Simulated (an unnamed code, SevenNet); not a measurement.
## How the lattice parameter a of Al4C3 (R-3m, No. 166) moves with the method

No measured value is used here.

```json
[
 {"level (code)": "SevenNet-l3i5 (SevenNet)", "value (Å)": "3.353"},
 {"level (code)": "LDA (unnamed code)", "value (Å)": "3.312"},
 {"level (code)": "PBE (unnamed code)", "value (Å)": "3.355"},
 {"level (code)": "PBE-D3(BJ) (unnamed code)", "value (Å)": "3.328"},
 {"level (code)": "PBE-D4 (unnamed code)", "value (Å)": "3.328"},
 {"level (code)": "r²SCAN-D4 (unnamed code)", "value (Å)": "3.329"},
 {"level (code)": "HSE06 (unnamed code)", "value (Å)": "3.332"},
 {"level (code)": "PBE0 (unnamed code)", "value (Å)": "3.331"},
 {"level (code)": "Hartree–Fock (unnamed code)", "value (Å)": "3.343"}
]
```

Cutoffs and k meshes differ between the levels. The unnamed code's density-functional and Hartree–Fock values are scalar-relativistic unless marked +SOC, with PAW data made under PBE.

Machine-learned potentials (SevenNet-l3i5) are trained on DFT data, which may include these solids.

The unnamed code is a quantum-chemistry and plane-wave program.
